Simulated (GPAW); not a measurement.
## Several settings converged on Cd (P-3m1, 2 atoms in the cell)

```
Cd
1.0
    1.48553    -2.57301     0.00000
    1.48553     2.57301     0.00000
    0.00000     0.00000     5.60314
Cd
2
Direct
  0.33333   0.66667   0.25892
  0.66667   0.33333   0.75000
```

Base method: PBE, GPAW PAW datasets PBE (gpaw-data 1.0.1) (plane waves; GPAW 25.7.0).

Base settings: mode = pw; ecut = 600 eV; xc = PBE; kpts = 6 6 3; mesh shift (steps) = 0 0 0; occupations.name = methfessel-paxton; occupations.width = 0.1 eV; occupations.order = 0; nbands = -10; convergence.density = 1e-05 e/electron.

The count of work is k-points × plane waves × bands × iterations; it is no time. 

**Shifted k-point meshes**

In this ladder: kpts_shift = 0.5 0.5 0.5.

Only quantities that move along the ladder and can be compared are tabulated.

| kpts | free energy less the last step's (meV/atom) | pressure (GPa) | largest difference of a force vector from the last step's (eV/Å) | count of work / last |
|---|---|---|---|---|
| 2 2 1 | -1061.10 | -2.17 | 0.115 | 0.0050 |
| 3 3 2 | 13.87 | 2.59 | 0.016 | 0.016 |
| 5 5 2 | 11.24 | 2.65 | 0.002 | 0.037 |
| 6 6 3 | 4.13 | 2.93 | 0.003 | 0.083 |
| 7 7 4 | 14.16 | 2.91 | 0.004 | 0.12 |
| 9 9 4 | -3.46 | 2.79 | 0.008 | 0.23 |
| 11 11 5 | -9.42 | 2.83 | 0.001 | 0.40 |
| 15 15 7 | 0.00 | 2.87 | 0.000 | 1.0 |

Coarsest kpts that holds the free energy within 5 meV/atom: not settled: the last two steps still differ by 9.4 meV/atom, over half the tolerance, so the ladder does not show it.

Coarsest kpts that holds the forces within 0.005 eV/Å of the last step, with all finer ones: 11 11 5, at 0.40 of the last step's count of work; the step before is off by 0.008 eV/Å.

Coarsest kpts that holds the pressure within 1 GPa of the last step, with all finer ones: 3 3 2, at 0.016 of the last step's count of work; the step before is off by 5.0 GPa.

**The width of Fermi-Dirac smearing**

In this ladder: kpts = 10 10 5; occupations.name = fermi-dirac; occupations.order = default.

Narrow widths need finer meshes than wide ones, so the last steps can hold mesh noise.

Only quantities that move along the ladder and can be compared are tabulated; pressure and forces are left out, as mesh noise rules them at narrow widths.

```csv
occupations.width,free energy less the last step's (meV/atom),energy extrapolated to zero width less the last step's (meV/atom)
1 eV,-528.58,34.66
0.5 eV,-116.18,14.64
0.3 eV,-35.20,6.82
0.2 eV,-12.82,3.02
0.1 eV,-1.97,0.35
0.05 eV,0.00,0.00
```

Widest occupations.width that holds the free energy within 5 meV/atom of the last step, with all finer ones: 0.1 eV; the step before is off by 13 meV/atom.

Widest occupations.width that holds the energy extrapolated to zero width within 2 meV/atom of the last step, with all finer ones: 0.1 eV; the step before is off by 3.0 meV/atom.

The extrapolation to zero width removes most of the smearing's effect on the energy.

**The mesh under tetrahedron occupations**

In this ladder: occupations.name = improved-tetrahedron-method; occupations.width = default; occupations.order = default.

Only quantities that move along the ladder and can be compared are tabulated.

```csv
kpts,free energy less the last step's (meV/atom),pressure (GPa),largest difference of a force vector from the last step's (eV/Å),count of work / last
5 5 3,29.44,3.97,0.043,0.017
7 7 3,-17.17,3.45,0.016,0.029
8 8 4,6.35,3.11,0.012,0.055
10 10 5,-5.76,2.91,0.011,0.096
12 12 6,0.03,2.93,0.001,0.64
19 19 9,0.09,2.89,0.001,0.53
24 24 11,0.00,2.87,0.000,1.0
```

Coarsest kpts that holds the pressure within 0.1 GPa of the last step, with all finer ones: 10 10 5, at 0.096 of the last step's count of work; the step before is off by 0.25 GPa.

Coarsest kpts that holds the forces within 0.005 eV/Å of the last step, with all finer ones: 12 12 6; the step before is off by 0.011 eV/Å.

Coarsest kpts that holds the free energy within 1 meV/atom of the last step, with all finer ones: 12 12 6; the step before is off by 5.8 meV/atom.

On the base run: the starting cell has typed, rounded lattice constants, without a prior relaxation at this level. Its lattice was rescaled by up to half a per cent. One atom was moved a little off its site on purpose. In the base run, with a pressure of about 3 GPa the cell is away from its equilibrium volume at this level. Without a gap this mesh is coarse (it stands for a supercell whose shortest vector is 17 Å).

Left out of this page: 2 runs of the series outside the window shown, repeating another row's setting, or not comparable.
